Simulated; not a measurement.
Consider the following.

```yaml
crystal:
  lattice:
    - [0.01398, 2.69273, 2.66065]
    - [2.69273, 0.01398, 2.66065]
    - [2.70670, 2.70670, 0.00000]
  atoms:
    - { symbol: Zn, position: [0.00094, 0.00094, 0.99906] }
    - { symbol: S, position: [0.24906, 0.24906, 0.25094] }
```

The numbers are results of PBEsol with spin-orbit coupling, rigid bands (plane waves, PAW), not measurements. Condition of this run: uniaxial stress along [110] of -1 GPa (compression positive) (the target of the relaxation). Cell: cell and atoms relaxed with PBEsol, then loaded as said.

Task: What conductivity effective mass do dilute electrons have at 300 K?

Result: 0.178 mₑ.

Task: Predict the hole conductivity mass (n e² τ/σ) at 300 K from the diagonal elements of σ along the cube axes x, y and z.

Result: 0.82 (x), 0.82 (y), 0.79 (z) mₑ. These hide most of the anisotropy: σ also has a large negative xy element, so holes are clearly heavier along the stress axis [110] than along [1-10].

Task: And the band gap?

Result: 2.02 eV at this level; semilocal functionals usually fall short of the measured gap.

Rigid bands, one relaxation time for all states, no polarons.
